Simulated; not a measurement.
The reference is Bi2Te3 in the Bi2Te3 type structure (space group R-3m, No. 166; a = 4.387 Å, c = 30.286 Å (hexagonal axes)).

The other end (x = 1) is Sb2Te3 (space group R-3m, No. 166): 31.49 Å³/atom, gap 0.09 eV.

Calculations: unnamed code, PBE-D3(BJ), PAW, cutoff 420 eV, scalar-relativistic without spin-orbit coupling.

Base values:

```
Quantity                              Result
---------------------  ---------------------
Valence-band top at Γ  0.00, -0.90, -0.90 eV
Gap character                    direct at Γ
Volume per atom                     33.65 Å³
```

The change: Sb replaces 50.0 % of the Bi, ordered in a cell of 10 atoms (starting symmetry R-3m) and fully relaxed.

Starting cell:

```yaml
crystal:
  lattice:
    - [-4.33950, 0.00000, 0.00000]
    - [-2.16975, -3.75811, 0.00000]
    - [-2.16975, -1.25270, 19.97136]
  atoms:
    - { symbol: Sb, position: [0.79993, 0.79993, 0.60022] }
    - { symbol: Bi, position: [0.29993, 0.29993, 0.10022] }
    - { symbol: Sb, position: [0.70007, 0.70007, 0.89978] }
    - { symbol: Bi, position: [0.20007, 0.20007, 0.39978] }
    - { symbol: Te, position: [0.00000, 0.00000, 0.00000] }
    - { symbol: Te, position: [0.50000, 0.50000, 0.50000] }
    - { symbol: Te, position: [0.89533, 0.89533, 0.31402] }
    - { symbol: Te, position: [0.39533, 0.39533, 0.81402] }
    - { symbol: Te, position: [0.60467, 0.60467, 0.18598] }
    - { symbol: Te, position: [0.10467, 0.10467, 0.68598] }
```

Problem. Predict the new valence-band top at Γ and gap character. The base's levels are for its 5-atom cell; the 10-atom cell is doubled along the stacking axis, which folds the parent's T point onto Γ.

Solution. The valence-band top at Γ (three highest levels, from the VBM) becomes 0.00, -0.59, -1.10 eV (base: 0.00, -0.90, -0.90 eV; with the parent's T-point levels folded onto Γ, the two lists don't match level by level, and their difference is not simply a shift or splitting caused by Sb); the gap character (in this cell's own zone, which can be folded) stays direct at Γ; the volume per atom shrinks by 1.088 Å³ to 32.57 Å³.

These are small ordered cells, not random alloys; other orderings at the same x differ. Spin-orbit coupling, missing from these runs, inverts the band edges at Γ in Bi2Te3 and Sb2Te3, so the levels and gap character here hold only for the scalar-relativistic level. Whether these cells are dynamically stable was not tested. The zero or small gap of BiSbTe3, Bi2Te3 and Sb2Te3 can change with the level of theory.
